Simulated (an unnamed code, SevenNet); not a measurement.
# SiO2 (coesite, C2/c, No. 15): equilibrium volume per atom by level of theory

No measured value is used here.

```json
[
 {"level (code)": "LDA (unnamed code)", "value (Å³/atom)": "11.21"},
 {"level (code)": "PBE (unnamed code)", "value (Å³/atom)": "(withheld)"},
 {"level (code)": "PBE-D3(BJ) (unnamed code)", "value (Å³/atom)": "11.59"},
 {"level (code)": "r²SCAN+rVV10 (unnamed code)", "value (Å³/atom)": "11.32"}
]
```

Fill in the missing entries.


- PBE (unnamed code), value (Å³/atom): 11.90

LDA, PBE, PBE-D3(BJ), r²SCAN+rVV10: the relaxation could not lower the start's symmetry, so the cell can be a saddle point above a distorted one. The unnamed code's density-functional and Hartree–Fock values are scalar-relativistic unless marked +SOC, with PAW data made under PBE.
